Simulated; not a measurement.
Start from AlP in the zinc blende structure (space group F-43m, No. 216; a = 5.479 Å).

The other end (x = 1) is InP in the zinc blende structure (space group F-43m, No. 216): 25.76 Å³/atom, gap 1.03 eV.

Level of theory: DFT with r2SCAN, PAW potentials and a 500 eV plane-wave cutoff, no spin-orbit coupling.

Base values:

```
Item       Result
--------  -------
Band gap  1.93 eV
```

Perturbation: a fraction x = 0.5 of the Al sites is given to In, ordered in a cell of 4 atoms (starting symmetry R3m) and fully relaxed.

Tabulated Pauling electronegativity and covalent radius: Al 1.61, 1.21 Å; In 1.78, 1.42 Å.

Starting cell:

```
CELL_PARAMETERS angstrom
     -2.85043     2.85043     0.00000
     -2.85043     0.00000    -2.85043
     -5.70086    -2.85043     2.85043
ATOMIC_POSITIONS crystal
  P  0.37500 0.37500 0.87500
  P  0.87500 0.87500 0.37500
  In 0.00000 0.00000 0.00000
  Al 0.50000 0.50000 0.50000
```

### Question
How does this affect the gap character and band gap?

### Answer
The gap character (in this cell's own zone, which can be folded) amounts to indirect, Γ → F; the band gap falls by 0.242 eV to 1.68 eV.

These are small ordered cells, not random alloys; other orderings at the same x differ. No phonon test of stability was made. Labels are those of the standard path for the cell's own space group.
